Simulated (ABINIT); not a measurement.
Input and output of a self-consistent single point for MgAu (Pm-3m, 2 atoms in the cell) (ABINIT)

Level of theory: PBEsol, norm-conserving pseudopotentials (PseudoDojo nc-sr-04 PBEsol standard) (plane waves; ABINIT).

Input:

```
# MgAu, PseudoDojo nc-sr-04 PBEsol standard
pp_dirpath "./"
pseudos "Mg.upf, Au.upf"
acell 3*1.0
rprim
         6.1199026210    0.0000000000    0.0000000000
         0.0000000000    6.1199026210    0.0000000000
         0.0000000000    0.0000000000    6.1199026210
natom 2
ntypat 2
znucl 12 79
typat 1 2
xred
         0.5000000000    0.5000000000    0.5000000000
         0.0000000000    0.0000000000    0.0000000000
ecut 84 Ry
ixc -116133
occopt 7
tsmear 0.00367493
nband 21
kptopt 1
ngkpt 7 7 7
nshiftk 1
shiftk 0 0 0
nstep 100
tolvrs 1.0e-12
prtwf 0
prtden 0
enunit 1
```

Output (repeated stretches shortened):

```
 Symmetries : space group Pm -3 m (#221); Bravais cP (primitive cubic)

 -outvars: echo values of preprocessed input variables --------
            acell      1.0000000000E+00  1.0000000000E+00  1.0000000000E+00 Bohr
             ecut      4.20000000E+01 Hartree
           enunit           1
              ixc     -116133
         kptrlatt        7    0    0      0    7    0      0    0    7
          kptrlen      4.28393183E+01
            natom           2
            nband          21
            ngfft          36      36      36
             nkpt          20
            nstep         100
             nsym          48
           ntypat           2
           occopt           7
            rprim      6.1199026210E+00  0.0000000000E+00  0.0000000000E+00
                       0.0000000000E+00  6.1199026210E+00  0.0000000000E+00
                       0.0000000000E+00  0.0000000000E+00  6.1199026210E+00
          spgroup         221
           tolvrs      1.00000000E-12
           tsmear      3.67493000E-03 Hartree
            typat      1  2
             xred      5.0000000000E-01  5.0000000000E-01  5.0000000000E-01
                       0.0000000000E+00  0.0000000000E+00  0.0000000000E+00
            znucl       12.00000   79.00000

== DATASET  1 ==================================================================

 Real(R)+Recip(G) space primitive vectors, cartesian coordinates (Bohr,Bohr^-1):
 R(1)=  6.1199026  0.0000000  0.0000000  G(1)=  0.1634013  0.0000000  0.0000000
 R(2)=  0.0000000  6.1199026  0.0000000  G(2)=  0.0000000  0.1634013  0.0000000
 R(3)=  0.0000000  0.0000000  6.1199026  G(3)=  0.0000000  0.0000000  0.1634013
 Unit cell volume ucvol=  2.2920999E+02 bohr^3
 Angles (23,13,12)=  9.00000000E+01  9.00000000E+01  9.00000000E+01 degrees

 getcut: wavevector=  0.0000  0.0000  0.0000  ngfft=  36  36  36
         ecut(hartree)=     42.000   => boxcut(ratio)=   2.01636

12 -116133 1 -1 1510                          pspcod,pspxc,lmax,lloc,mmax
     nproj     2     2     0     0

12 -116133 3 -1 1340                          pspcod,pspxc,lmax,lloc,mmax
     nproj     2     2     2     1

   1.20063787E+03                                ecore*ucvol(ha*bohr**3)

_setup2: Arith. and geom. avg. npw (full set) are    2978.767    2978.750

--- !BeginCycle
solver: {iscf: 7, nstep: 100, nline: 4, wfoptalg: 0, }
tolerances: {tolvrs: 1.00E-12, }
...

     iter   Etot(hartree)      deltaE(h)  residm     vres2
 ETOT  1  -206.65817096811    -2.067E+02 7.883E-02 2.006E+02
 ETOT  2  -206.72552415949    -6.735E-02 1.520E-02 2.046E+02
 ETOT  3  -206.77229732033    -4.677E-02 4.155E-03 2.177E-01
 ETOT  4  -206.77232885529    -3.153E-05 1.142E-03 1.644E-02
 ETOT  5  -206.77233126537    -2.410E-06 7.950E-04 1.382E-04
 ETOT  6  -206.77233127619    -1.083E-08 6.168E-04 4.316E-06
 ETOT  7  -206.77233127664    -4.481E-10 2.459E-04 3.029E-08
 ETOT  8  -206.77233127665    -6.423E-12 2.078E-04 1.230E-09
 ETOT  9  -206.77233127665     1.592E-12 7.026E-05 3.880E-12
 ETOT 10  -206.77233127665    -1.108E-12 5.839E-05 4.489E-13

 At SCF step   10       vres2   =  4.49E-13 < tolvrs=  1.00E-12 =>converged.

 Cartesian components of stress tensor (hartree/bohr^3)
  sigma(1 1)= -4.15770419E-05  sigma(3 2)=  0.00000000E+00
  sigma(2 2)= -4.15770419E-05  sigma(3 1)=  0.00000000E+00
  sigma(3 3)= -4.15770419E-05  sigma(2 1)=  0.00000000E+00

 ----iterations are completed or convergence reached----

 reduced coordinates (array xred) for    2 atoms
       0.500000000000      0.500000000000      0.500000000000
       0.000000000000      0.000000000000      0.000000000000
 cartesian forces (eV/Angstrom) at end:
    1     -0.00000000000000    -0.00000000000000    -0.00000000000000
    2     -0.00000000000000    -0.00000000000000    -0.00000000000000
 frms,max,avg= 0.0000000E+00 0.0000000E+00   0.000E+00  0.000E+00  0.000E+00 e/A
 length scales=  1.000000000000  1.000000000000  1.000000000000 bohr
              =  0.529177208590  0.529177208590  0.529177208590 angstroms
 Fermi (or HOMO) energy (eV) =   9.73474   Average Vxc (eV)= -11.86136
 Eigenvalues (   eV  ) for nkpt=  20  k points:
 kpt#   1, nband= 21, wtk=  0.00292, kpt=  0.0000  0.0000  0.0000 (reduced coord)
 -96.71246  -65.73019  -47.98746  -47.98746  -47.98746  -32.69503  -32.69503  -32.69503
   0.35113    3.73651    3.73651    5.58153    5.58153    5.58153   15.10793   15.10793
  15.10793   18.70678   18.70678   20.12459   27.14545
 prteigrs : prtvol=0 or 1, do not print more k-points.

--- !EnergyTerms
comment             : Components of total free energy in Hartree
kinetic             :  7.63487636049475E+01
hartree             :  4.87875279015297E+01
xc                  : -3.29509255438519E+01
Ewald energy        : -1.31761067661216E+02
psp_core            :  5.23815690199389E+00
local_psp           : -1.56715326964809E+02
non_local_psp       : -1.57193193599717E+01
internal            : -2.06772191121378E+02
'-kT*entropy'       : -1.40155269461034E-04
total_energy        : -2.06772331276647E+02
total_energy_eV     : -5.62656127799593E+03
band_energy         : -2.73595306523003E+01
...

-Cartesian components of stress tensor (GPa)         [Pressure=  1.2232E+00 GPa]
- sigma(1 1)= -1.22323860E+00  sigma(3 2)=  0.00000000E+00
- sigma(2 2)= -1.22323860E+00  sigma(3 1)=  0.00000000E+00
- sigma(3 3)= -1.22323860E+00  sigma(2 1)=  0.00000000E+00

 Calculation completed.
```

The run converged in 10 iterations.

The starting cell comes from a database of computed structures (which also holds hypothetical and non-ambient phases and stackings), without a prior relaxation at this level. Its lattice was rescaled by a random factor within 2.5 % of one.
